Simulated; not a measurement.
Consider a 16-atom supercell of Re in the hcp (Mg type) structure (space group P6_3/mmc, No. 194; a = 2.7751 Å, c = 4.4830 Å) at its relaxed geometry.

Calculations: plane-wave PAW DFT at the PBE level (unnamed code 420 eV), no SOC.

For the base:

The pressure is 0.1 GPa and the mean distance from the defect site to its nearest host atoms is 2.76 Å.

Now apply this change: a neutral Ir on a Re site (arrangement A), atoms relaxed at fixed cell, starting from a slightly rattled geometry.

Problem. How does this affect the largest displacement of a host atom from its site in the perfect cell, pressure and mean distance from the defect site to its nearest host atoms?

Solution. The largest displacement of a host atom from its site in the perfect cell comes out as 0.03 Å; the pressure falls by 1.35 GPa (0.1 GPa → -1.3 GPa); the mean distance from the defect site to its nearest host atoms remains 2.76 Å.

The cell is small, so the values are those of an ordered compound at a high defect concentration; dilute-limit values will differ. All final runs are without spin polarisation. The defect cell is not spin-polarised.
